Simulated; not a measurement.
Method: PBE (plane waves to 420 eV, PAW).

Plane-averaged electrostatic potential energy along the normal, in eV from the Fermi level, for a constructed model of the (110) surface of bcc Nb, p(2x2) layer of Se, one a cell, on the site that continues the host's stacking (bottom of the slab: a bare face, its two planes held):

(z (Å), V (eV)): (3.67, 4.54); (3.95, 4.54); (4.24, 4.53); (4.52, 4.52); (4.80, 4.51); (5.08, 4.48); (5.37, 4.43); (5.65, 4.33); (5.93, 4.14); (6.21, 3.78); (6.50, 3.12); (6.78, 1.93); (7.06, -0.22); (7.34, -4.62); (7.62, -12.06); (7.91, -19.12); (8.19, -21.63); (8.47, -18.05); (8.75, -10.47); (9.04, -3.56); (9.32, -1.02); (9.60, -2.83); (9.88, -9.19); (10.17, -16.99); (10.45, -21.34); (10.73, -19.59); (11.01, -12.82); (11.30, -5.23); (11.58, -1.36); (11.86, -1.93); (12.14, -7.09); (12.43, -14.98); (12.71, -20.66); (12.99, -20.64); (13.27, -14.95); (13.56, -7.08); (13.84, -1.92); (14.12, -1.30); (14.40, -5.07); (14.69, -12.61); (14.97, -19.44); (15.25, -21.32); (15.53, -17.11); (15.81, -9.37); (16.10, -2.98); (16.38, -1.10); (16.66, -3.52); (16.94, -10.29); (17.23, -17.83); (17.51, -21.41); (17.79, -18.83); (18.07, -11.68); (18.36, -4.49); (18.64, -1.50); (18.92, -3.24); (19.20, -9.65); (19.49, -17.36); (19.77, -21.53); (20.05, -19.72); (20.33, -13.07); (20.62, -5.67); (20.90, -1.73); (21.18, -0.28); (21.46, 0.66); (21.75, 1.25); (22.03, 1.72); (22.31, 2.38); (22.59, 3.54); (22.87, 4.30); (23.16, 4.60); (23.44, 4.73); (23.72, 4.78); (24.00, 4.81); (24.29, 4.82); (24.57, 4.82); (24.85, 4.82); (25.13, 4.82); (25.42, 4.82); (25.70, 4.82); (25.98, 4.82)

Model: 25-atom slab, 14.2 Å thick at the start, 7x7x1 mesh, Fermi-Dirac 0.1 eV, dipole correction, 8 atoms held, the rest relaxed; held to the start's symmetry, so lower structures may exist; no spin, no spin-orbit, no U. It is one candidate, not shown to be the stable structure of the face.

The vacuum level lies 4.82 eV above the Fermi level over the top face and 4.54 eV above it under the bottom face.
